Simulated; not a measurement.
# ZrS2 under a change: two layers a cell, second turned by 180° and shifted by a/√3 one way, start P6_3mc

Start from ZrS2 in the CdI2 type structure (space group P-3m1, No. 164; a = 3.578 Å, c = 5.540 Å; layered, stacked along the Cartesian z axis).

Perturbation: the layers are restacked (two layers a cell, second turned by 180° and shifted by a/√3 one way, start P6_3mc; a/√3 is a third of the long diagonal of a hexagonal layer's cell, and shifts in brackets are in units of the in-plane vectors) and relaxed.

Level of theory: Kohn–Sham DFT with the PBEsol-D3(BJ) functional, run with PAW and 420 eV plane waves, scalar-relativistic without spin-orbit coupling. k-mesh 11×11×3 (Γ-centred); smearing 0.05 eV (Fermi–Dirac), for the changed cell.

```tsv
quantity	base	changed	shift
volume per atom	20.47 Å³	20.84 Å³	+0.363 Å³
density	4.20 g/cm³	4.13 g/cm³	-0.07 g/cm³
energy relative to the base (σ→0)	0 meV/atom	+11 meV/atom	+11 meV/atom
band gap	0.29 eV	0.47 eV	+0.173 eV
gap character (in this cell's own zone, which can be folded)	–	indirect, Γ → M	–
```

Final structure:

```yaml
crystal:
  lattice:
    - [3.58761, 0.00000, 0.00000]
    - [-1.79381, 3.10696, 0.00000]
    - [0.00000, 0.00000, 11.21632]
  atoms:
    - { symbol: S, position: [0.00000, 0.00000, 0.99782] }
    - { symbol: Zr, position: [0.33333, 0.66667, 0.86753] }
    - { symbol: S, position: [0.66667, 0.33333, 0.73751] }
    - { symbol: S, position: [0.00000, 0.00000, 0.49782] }
    - { symbol: Zr, position: [0.66667, 0.33333, 0.36753] }
    - { symbol: S, position: [0.33333, 0.66667, 0.23751] }
```

Whether these cells are dynamically stable was not tested. A zero or small gap of ZrS2 can be the functional's error rather than a property of the material. Labels are those of the standard path for the cell's own space group.
